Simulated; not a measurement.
The reference is ZrN in the rock salt structure (space group Fm-3m, No. 225; a = 4.595 Å; relaxed with 0.1 eV smearing).

(Cell as relaxed with PBE.)

Levels (PAW): PBE (420 eV, spin-orbit coupling left out); r2SCAN (500 eV, no spin-orbit coupling).

Each level relaxes its own structure.

| base | PBE | r2SCAN |
|---|---|---|
| volume per atom | 12.13 Å³ | 12.06 Å³ |
| lattice parameter a | 4.595 Å | 4.586 Å |
| band gap | zero | zero |

Now apply this change: the cell is scaled by 0.9413 in all directions, atoms relaxed at fixed cell.

```json
[
 {"quantity": "energy relative to the base (free energy F)", "PBE": "+0.357 eV/atom", "r2SCAN": "+0.372 eV/atom"},
 {"quantity": "pressure", "PBE": "66.6 GPa", "r2SCAN": "69.8 GPa"}
]
```

PBE's energy relative to the base lies 0.0155 eV/atom below r2SCAN's; PBE's pressure lies 3.2 GPa below r2SCAN's. Neither level is exact; r2SCAN is the comparison here, not a measurement.

The cells carry an imposed strain or load. No phonon test of stability was made. The final runs are not spin-polarised. An odd electron count without spin: ZrN.
